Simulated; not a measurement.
# Worked example: self-consistent single point of PtS₂ (P3m1, 3 atoms in the cell) in the unnamed code

Method: PBE (plane waves, PAW; the unnamed code).

This input was run:

Unnamed-code input:
```yaml
crystal:
  lattice:
    - [1.76115000, -3.05040100, 0.00000000]
    - [1.76115000, 3.05040100, 0.00000000]
    - [0.00000000, 0.00000000, 5.01480000]
  atoms:
    - { symbol: Pt, position: [0.00000000, 0.00000000, 0.00997000] }
    - { symbol: S, position: [0.33333300, 0.66666700, 0.23000000] }
    - { symbol: S, position: [0.66666700, 0.33333300, 0.77000000] }
basis:
  ecutwfc: 420.0
kpoints:
  mp_grid: { grid: [8, 8, 5] }
hamiltonian:
  xc: pbe
  pseudopotentials: { kind: paw }
scf:
  occupations: { method: fermi_dirac, width: 0.05 }
output:
  forces: true
  eigenvalues: true
  stress: true
```

The program printed (abridged):

```
WARN the atoms were moved onto the symmetric positions of the space group found under crystal.symmetry.tolerance 1.0e-5 (fractional …
WARN dft: RAYON_NUM_THREADS=1 ignored (pool sized by the plan → 1); use --threads N
Pseudopotentials: kind: paw
Pseudopotential: Pt, paw, valence charge 18
Pseudopotential: S, paw, valence charge 6
Crystal: 3 atoms, lattice volume = 53.881 Å³
Basis set: ecut = 420 eV, 1043 PW (Γ), exchange–correlation on 48×48×72 points (8 copies of the dense FFT grid, shifted against one another)
Bands: 19, of which v1, the nominal top of the filled ones, is band 15 counted from 1 (14 counted from 0)
Symmetry: 6 space group operations
Space group: P3m1 (ITA 156), of the structure as read, at distance tolerance 3.8e-5 Å
k-points: 40 of 320 (time reversal used)
Initial density: superposition of atomic densities (neutral atoms: chi_scale 0, normalization atom), corrected by the library's trained network
Initial wavefunctions: pseudopotential atomic-orbital guess
Eigensolver: davidson
Functional: x = pbe(κ = 0.804, μ = 0.2195149727645171), c = pbe(β = 0.06672455060314922)
SCF iter   1: F=—  HF=-14327.999191 eV  |F-HF|=—  |Δ(HF+E_count)|=         —  Δρ=3.51e-3  dr2=6.27e-3  ethr=1.77e-3  ⟨swp⟩=5.6  Hψ=3833  notcnv=0
all-band conjugate gradients solve this SCF's bands
preconditioner: auto → Resta (q_TF=auto, 2.475 Å⁻¹)
SCF iter   2: F=—  HF=-14327.998870 eV  |F-HF|=—  |Δ(HF+E_count)|=   3.21e-4  Δρ=1.83e-3  dr2=2.21e-3  ethr=2.09e-5  ⟨swp⟩=2.1  Hψ=1339  notcnv=0
SCF iter   3: F=—  HF=-14327.998893 eV  |F-HF|=—  |Δ(HF+E_count)|=   2.36e-5  Δρ=5.72e-4  dr2=2.09e-4  ethr=7.37e-6  ⟨swp⟩=2.0  Hψ=1164  notcnv=0
SCF iter   4: F=—  HF=-14327.998874 eV  |F-HF|=—  |Δ(HF+E_count)|=   1.95e-5  Δρ=2.15e-4  dr2=2.29e-5  ethr=6.97e-7  ⟨swp⟩=2.9  Hψ=1249  notcnv=0
SCF iter   5: F=—  HF=-14327.998830 eV  |F-HF|=—  |Δ(HF+E_count)|=   4.39e-5  Δρ=7.48e-5  dr2=5.03e-6  ethr=7.64e-8  ⟨swp⟩=2.0  Hψ=1122  notcnv=0
SCF iter   6: F=—  HF=-14327.998831 eV  |F-HF|=—  |Δ(HF+E_count)|=   6.45e-7  Δρ=2.98e-5  dr2=7.31e-7  ethr=1.68e-8  ⟨swp⟩=2.0  Hψ=1107  notcnv=0
SCF iter   7: F=-14327.998831 eV  HF=-14327.998831 eV  |F-HF|=5.72e-9  |Δ(HF+E_count)|=   1.73e-7  Δρ=1.07e-5  dr2=9.71e-8  ethr=3.33e-10  ⟨swp⟩=3.1  Hψ=3200  notcnv=0
SCF 1 converged in 7 iterations: F = -14327.998831 eV  dr2 = 9.71e-8
SCF converged after 7 iterations
Free energy (F): -14327.998831 eV
Harris-Foulkes:  -14327.998831 eV  (|F-HF|=5.72e-9)
Internal energy: -14327.998824 eV  (E = F + TS)
E sigma→0 (E₀):  -14327.998827 eV
Entropy (-TS):   -0.000007 eV (-0.002 meV/atom)
Fermi energy:    11.732457 eV
--- Per-component energies (eV) ---
  E_band       = -312.804621
  E_kinetic    = 855.945298
  E_local      = -3103.802507  (includes V_loc(G=0)·N_el)
  E_nonlocal   = 255.127456
  E_hartree    = 1229.325874
  E_xc         = -458.143773
  E_vxc        = -480.645166  (∫ρ·V_xc dr)
  E_paw        = -10654.178908  (= ΣΔE_a)
  E_vpaw       = -298.076548  (= ΣTr[D̂ρ^β])
  E_aug_tail   = 0.000190  (compensation charges beyond the density's cutoff)
  E_ewald      = -2452.272453
  E_smearing   = -0.000007  (= −TS)
  E_closure    = -0.000000  (closes the sum)
  Σ components = -14327.998831   (vs F -14327.998831, Δ=0.00e0)
--- Forces (eV/Å), atoms counted from 1 ---
  atom   1  Pt    -0.00000000    -0.00000000    -1.06368684
  atom   2  S      0.00000000     0.00000000     1.84431312
  atom   3  S     -0.00000000    -0.00000000    -0.78066541
  max |Σ_I F_I| component: 3.91e-5 eV/Å
--- Stress (GPa, compression-positive) ---
       14.487043      -0.000000       0.000000
       -0.000000      14.487043       0.000000
        0.000000       0.000000      11.216855
  P = ⅓ Tr σ = 13.3970 GPa (133.970 kbar)
  The stress holds the Pulay correction. Without it, at fixed plane waves, as pw.x and ABINIT print it: P = 13.3626 GPa
--- Band table (eV; the first three rows and the last of 40) ---
  k-point 0: bands = ["-88.2989", "-42.5705", "-42.5705", "-42.4028", "-4.4023", "-1.1050", "4.1574", "4.1574", "4.2124", "7.2208", "7.2208", "9.3917", "10.1397", "10.1397", "11.1903", "13.7197", "13.7197", "15.9921", "17.1434"]
  k-point 1: bands = ["-88.2989", "-42.5705", "-42.5705", "-42.4028", "-4.3107", "-1.3649", "4.1648", "4.1648", "4.6292", "7.2121", "7.2121", "9.2480", "10.0669", "10.0669", "10.8402", "13.8904", "13.8904", "16.1289", "17.7519"]
  k-point 2: bands = ["-88.2989", "-42.5705", "-42.5705", "-42.4028", "-4.1351", "-1.7785", "4.1767", "4.1767", "5.3893", "7.1987", "7.1987", "8.8034", "9.9553", "9.9553", "10.4204", "14.1818", "14.1818", "16.5890", "18.5884"]
  k-point 39: bands = ["-88.2983", "-42.5916", "-42.5849", "-42.3992", "-2.2217", "-1.9342", "4.1299", "4.6808", "5.2675", "6.5356", "6.9019", "7.6443", "7.9051", "9.2379", "9.5581", "13.1253", "13.6453", "17.9593", "18.7345"]
```

The run converged in 7 iterations.

The starting cell has typed, rounded lattice constants, without a prior relaxation at this level. Its lattice was rescaled by up to half a per cent. One atom was moved a little off its site on purpose. Spin-orbit coupling is off. With a pressure of about 13 GPa the cell is away from its equilibrium volume at this level. Forces in this geometry exceed 1 eV/Å. The unnamed code's pressure includes its estimate of the finite-basis (Pulay) stress. Another mesh or the band path of this cell gives a smaller gap, so this value is not converged in the mesh.
